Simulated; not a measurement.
# Sc: alloy series

Consider Sc in the hcp (Mg type) structure (space group P6_3/mmc, No. 194; a = 3.319 Å, c = 5.166 Å).

The other end (x = 1) is La (space group P6_3/mmc, No. 194): 37.63 Å³/atom, gap zero.

La replaces a fraction x of Sc; each row is one arrangement (x, atoms in the cell, starting space group or random), fully relaxed.

All numbers come from DFT with PBE, PAW potentials and a 420 eV plane-wave cutoff, no spin-orbit coupling.

Notes on the quantities. mixing energy: to 0.01 eV only: unlike meshes or grids; deviation of the volume from the linear: Vegard-type) interpolation.

```tsv
case	mixing energy	deviation of the volume from the linear	density	shortest interatomic distance
base	–	–	3.03 g/cm³	3.216 Å
x(La) = 0.25, 8 atoms, P2_1/m (arrangement B)	+0.05 eV/atom	-1.2 %	4.12 g/cm³	3.248 Å
x(La) = 0.25, 8 atoms, P2_1/m (arrangement A)	+0.06 eV/atom	-1.5 %	4.14 g/cm³	3.156 Å
x(La) = 0.25, 8 atoms, Amm2	+0.06 eV/atom	-1.1 %	4.12 g/cm³	3.159 Å
x(La) = 0.375, 8 atoms, Pm	+0.06 eV/atom	-1.5 %	4.58 g/cm³	3.177 Å
x(La) = 0.375, 8 atoms, Cmm2	+0.09 eV/atom	-1.5 %	4.58 g/cm³	3.326 Å
x(La) = 0.625, 8 atoms, Pmm2	+0.06 eV/atom	-2.1 %	5.36 g/cm³	3.406 Å
x(La) = 0.75, 8 atoms, Pmmn	+0.04 eV/atom	-0.8 %	5.62 g/cm³	3.568 Å
```

These are small ordered cells, not random alloys; other orderings at the same x differ. Whether these cells are dynamically stable was not tested. The final runs are not spin-polarised. LaSc3, La3Sc5, La5Sc3 and La3Sc have a high density of states at the Fermi level and may be magnetic at this level.
